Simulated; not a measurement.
The parent structure is TiSi2 (space group Fddd, No. 70).

Space group Fddd, origin choice 1 (No. 70); a = 4.760 Å, b = 8.180 Å, c = 8.499 Å, α = β = γ = 90.00°

```tsv
atom	site	symmetry	x	y	z
Si	16f	.2.	0.0000	0.3363	0.0000
Ti	8a	222	0.0000	0.0000	0.0000
```
(The calculation used a cell of 6 atoms; values per cell refer to that cell.)

Computed with PBEsol (plane waves to 420 eV, PAW, scalar-relativistic without spin-orbit coupling), earlier PAW set.

One change was made to it. Results:

```
quantity             base     after
---------------  --------  --------
band gap             zero      zero
volume per atom  13.79 Å³  20.02 Å³
```

### Question
What was done to the base?
A. Ti → Ca
B. Si → Ru
C. Si → C

### Answer
A, Ti → Ca. For comparison, the volume per atom in the other runs: Si → Ru gives 14.14 Å³; Si → C gives 8.46 Å³.

Stability against distortions was not tested. As relaxed here, CaSi2, TiRu2 and TiC2 are hypothetical phases, not in the database extracts checked. The final runs are not spin-polarised. TiC2 changed shape or symmetry markedly on relaxing and may have left the parent's structure type.

The program is an electronic-structure code.
